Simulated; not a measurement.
Worked example: zone-centre phonon calculation of ZrSiS (P4/nmm, 6 atoms in the cell).

Level of theory: LDA (PW92), PAW files made with PBE (plane waves).

```
ZrSiS
1.0
    3.55425     0.00000     0.00000
    0.00000     3.55425     0.00000
    0.00000     0.00000     8.11759
Zr Si S
2 2 2
Direct
  0.00000   0.50000   0.73083
  0.50000   0.00000   0.26917
  0.00000   0.00000   0.00000
  0.50000   0.50000   0.00000
  0.50000   0.00000   0.62254
  0.00000   0.50000   0.37746
```

Reference input (self-consistent single point, DFT, PBEsol, plane waves, PAW files made with PBE): basis.ecutwfc = 420 eV; kpoints.mp_grid.grid = 6 6 3; hamiltonian.xc = pbesol; hamiltonian.pseudopotentials = {kind: paw} (the program's default PAW files); scf.occupations.method = fermi_dirac; scf.occupations.width = 0.1 eV. This run's input differs from it in these lines:

Input:
```diff
@@ -17,3 +17,3 @@
 hamiltonian:
-  xc: pbesol
+  xc: lda
   pseudopotentials: { paw: { folder: ./paw }, kind: paw }
@@ -21,6 +21,4 @@
   occupations: { method: fermi_dirac, width: 0.1 eV }
-output:
-  forces: true
-  eigenvalues: true
-  stress: true
+phonons:
+  method: dfpt
```

Output (repeated stretches shortened):

```
SCF iter   1: F=—  HF=-11123.252045 eV  |F-HF|=—  |Δ(HF+E_count)|=         —  Δρ=6.00e-2  dr2=2.71e1  ethr=3.10e-3  ⟨swp⟩=7.2  Hψ=4754  notcnv=0
all-band conjugate gradients solve this SCF's bands
preconditioner: auto → Kerker (q_TF=auto, 2.369 Å⁻¹)
SCF iter   2: F=—  HF=-11120.877127 eV  |F-HF|=—  |Δ(HF+E_count)|=    2.37e0  Δρ=2.91e-2  dr2=8.60e0  ethr=3.10e-3  ⟨swp⟩=3.2  Hψ=1878  notcnv=0
   [... lines left out ...]
SCF iter   9: F=—  HF=-11119.448478 eV  |F-HF|=—  |Δ(HF+E_count)|=   1.32e-6  Δρ=3.56e-6  dr2=1.95e-8  ethr=1.55e-9  ⟨swp⟩=2.1  Hψ=1180  notcnv=0
SCF iter  10: F=—  HF=-11119.448478 eV  |F-HF|=—  |Δ(HF+E_count)|=   2.14e-9  Δρ=6.18e-7  dr2=6.99e-10  ethr=4.43e-11  ⟨swp⟩=2.2  Hψ=1462  notcnv=0
SCF iter  11: F=—  HF=-11119.448478 eV  |F-HF|=—  |Δ(HF+E_count)|=  2.73e-11  Δρ=1.21e-7  dr2=2.94e-11  ethr=1.59e-12  ⟨swp⟩=2.4  Hψ=1429  notcnv=0
SCF iter  12: F=-11119.448478 eV  HF=-11119.448478 eV  |F-HF|=5.46e-12  |Δ(HF+E_count)|=  5.46e-12  Δρ=2.13e-8  dr2=6.33e-13  ethr=1.00e-12  ⟨swp⟩=8.3  Hψ=4988  notcnv=0
SCF 1 converged in 12 iterations: F = -11119.448478 eV  dr2 = 6.33e-13
DFPT response loops at Γ: preconditioner auto → Kerker (q_TF=auto, 2.369 Å⁻¹) (partly filled bands, converged f_vac=0.000) …
Free energy (F): -11119.448478 eV
Internal energy: -11119.418939 eV  (E = F + TS)
E sigma→0 (E₀):  -11119.433708 eV
Entropy (-TS):   -0.029539 eV (-4.923 meV/atom)
Fermi energy:    12.287814 eV
--- Phonons (Γ-DFPT): 6 representative perturbations + reference, on 32 of 108 k-points (Σ response iterations 18) ---
  k mesh reduced under 4 symmetry operations, with k and −k counted as one. Each operation leaves every solved displacement unchanged or reverses it
  ASR residual: 3.029e-4 → 0.000e0 eV/Å²; symmetrization residual: 3.374e-6 eV/Å²
  ASR residual per site (eV/Å²): 3.03e-4 3.03e-4 1.41e-5 1.41e-5 5.27e-5 5.27e-5
  Γ frequencies (cm⁻¹): 0.00 0.00 0.00 128.02 128.02 185.05 188.09 188.09 256.02 265.05 265.05 276.95 298.03 298.03 299.08 318.97 329.48 329.48
  non-analytic LO–TO correction: not included (Born effective charges unavailable; polar crystals: no LO–TO splitting at Γ)
```

The run converged in 12 iterations. 

Summary of the result:
```
Quantity                                                                                                                               Value
--------------------------------------------------------  ----------------------------------------------------------------------------------
Free energy E − TS (on the zero of these files)                                                                               -11119.4485 eV
Zone-centre frequencies (cm⁻¹; negative means imaginary)  0, 0, 0, 128, 128, 185, 188, 188, 256, 265, 265, 277, 298, 298, 299, 319, 329, 329
```

The starting cell comes from a database of computed structures (which also holds hypothetical and non-ambient phases and stackings), without a prior relaxation at this level.

Cost on one core of a shared machine: roughly 30 s.
